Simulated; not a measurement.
Step 2 of the relaxation of S on the P site (broken-bond start) in zinc-blende GaP, charge +1: positions (Å) and forces (eV/Å). Calculation: PBE, PAW (plane waves to 420 eV). 2×2×2 shifted k-points, no spin polarisation. The relaxation began from the geometry relaxed at the charge before, with small random moves. Other starts of this defect can end lower.

```
64
Lattice="11.0145 0.0000 0.0000 0.0000 0.0000 -11.0145 0.0000 11.0145 0.0000" Properties=species:S:1:pos:R:3:forces:R:3 pbc="T T T"
Ga    -0.0004     0.0025     0.0035    0.0529   -0.0454    0.0628
Ga    -0.0228     2.7046    -2.7864   -0.1291    0.1046   -0.0376
Ga     2.8351     2.7135     0.0643   -0.1586   -0.0627    0.0055
Ga     2.7589    -0.0013    -2.7415    0.0018    0.0097   -0.0168
S      1.3908     4.1425    -1.3578   -0.0591   -0.0215    0.0235
P      1.3938     1.3827    -4.1266    0.1389   -0.0026    0.0169
P      4.1414     1.3844    -1.3792    0.0479   -0.0494   -0.0196
P      4.1433     4.1230    -4.1208   -0.0322    0.0625   -0.0112
Ga    -0.0767     5.5789     0.0713    0.1859    0.0009    0.0055
Ga     0.0076     8.2839    -2.7446    0.0259   -0.0212    0.0030
Ga     2.7564     8.2877     0.0177    0.0326   -0.0564   -0.0217
Ga     2.8088     5.5525    -2.7795   -0.0094    0.0759   -0.1088
P      1.3849     9.6478    -1.3631   -0.0374    0.0089   -0.0243
P      1.3722     6.8936    -4.1237    0.0347   -0.0281    0.1299
P      4.1358     6.8927    -1.3506   -0.0348    0.0018    0.0739
P      4.1392     9.6461    -4.1172   -0.0128   -0.0139   -0.0033
Ga     0.0054     0.0065    -5.4969   -0.0706   -0.0307   -0.0304
Ga     0.0216     2.7514    -8.2411   -0.0627    0.0785    0.0436
Ga     2.7666     2.7662    -5.5100   -0.0252   -0.0407    0.0194
Ga     2.7654     0.0077    -8.2413   -0.0118    0.0158   -0.0368
P      1.3804     4.1410    -6.8640    0.0218   -0.0252   -0.0482
P      1.3715     1.3846    -9.6321    0.0946   -0.0269   -0.0186
P      4.1433     1.3807    -6.8692   -0.0132    0.0301   -0.0182
P      4.1362     4.1562    -9.6287    0.1261    0.0580    0.0609
Ga     0.0066     5.5158    -5.4929   -0.0245    0.0070   -0.0817
Ga     0.0098     8.2637    -8.2524   -0.0553    0.0678    0.0614
Ga     2.7635     8.2702    -5.4942    0.0428    0.0202   -0.0273
Ga     2.7617     5.5106    -8.2314   -0.0424    0.0259   -0.0255
P      1.3843     9.6452    -6.8713   -0.0043   -0.0144   -0.0033
P      1.3966     6.8939    -9.6225    0.0150   -0.0732   -0.0483
P      4.1389     6.8938    -6.8726   -0.0093    0.0023    0.0292
P      4.1382     9.6478    -9.6209    0.0028   -0.0095    0.0125
Ga     5.5197     0.0003     0.0217   -0.0038    0.0414   -0.0377
Ga     5.5223     2.7645    -2.7467    0.0346   -0.0438    0.0303
Ga     8.2544     2.7623     0.0119    0.0334    0.0126    0.0046
Ga     8.2658     0.0043    -2.7524    0.0202    0.0248    0.0395
P      6.8944     4.1350    -1.3726   -0.0157    0.0537    0.0428
P      6.8932     1.3861    -4.1182   -0.0205   -0.0143   -0.0259
P      9.6481     1.3874    -1.3519   -0.0778   -0.0027   -0.0398
P      9.6462     4.1510    -4.1185    0.0254   -0.0929    0.0385
Ga     5.5355     5.5228     0.0082   -0.0316   -0.0543    0.0026
Ga     5.5060     8.2629    -2.7412    0.0524    0.0512   -0.0530
Ga     8.2611     8.2759     0.0234    0.0360   -0.0055   -0.0407
Ga     8.2615     5.5147    -2.7478   -0.0318   -0.0169    0.0119
P      6.8889     9.6437    -1.3699    0.0020    0.0039    0.0341
P      6.8935     6.8975    -4.1167   -0.0230   -0.0226   -0.0162
P      9.6394     6.8953    -1.3848   -0.0475    0.0815    0.0182
P      9.6415     9.6443    -4.1227    0.0315    0.0148   -0.0062
Ga     5.5203     0.0026    -5.4950    0.0046    0.0127    0.0173
Ga     5.5147     2.7579    -8.2488   -0.0126   -0.0065   -0.0057
Ga     8.2626     2.7563    -5.5013    0.0527    0.0076    0.0051
Ga     8.2687     0.0058    -8.2480    0.0026    0.0079    0.0148
P      6.8921     4.1391    -6.8784   -0.0114    0.0189    0.0364
P      6.8924     1.3846    -9.6230   -0.0079   -0.0162   -0.0148
P      9.6467     1.3830    -6.8744   -0.0018    0.0106    0.0101
P      9.6439     4.1256    -9.6168   -0.0074   -0.1186   -0.0334
Ga     5.5213     5.5259    -5.4982    0.0017   -0.0199    0.0040
Ga     5.5156     8.2725    -8.2418    0.0063    0.0014   -0.0202
Ga     8.2674     8.2675    -5.5011    0.0107   -0.0001    0.0042
Ga     8.2735     5.5175    -8.2498   -0.0450    0.0494    0.0557
P      6.8951     9.6458    -6.8708   -0.0139    0.0026   -0.0167
P      6.8928     6.8947    -9.6192    0.0070    0.0007   -0.0044
P      9.6484     6.8910    -6.8726    0.0009   -0.0044    0.0068
P      9.6477     9.6480    -9.6224   -0.0007   -0.0251   -0.0286
```

The cell's energy here lies 0.016 eV above the relaxed end, reached after 4 steps.
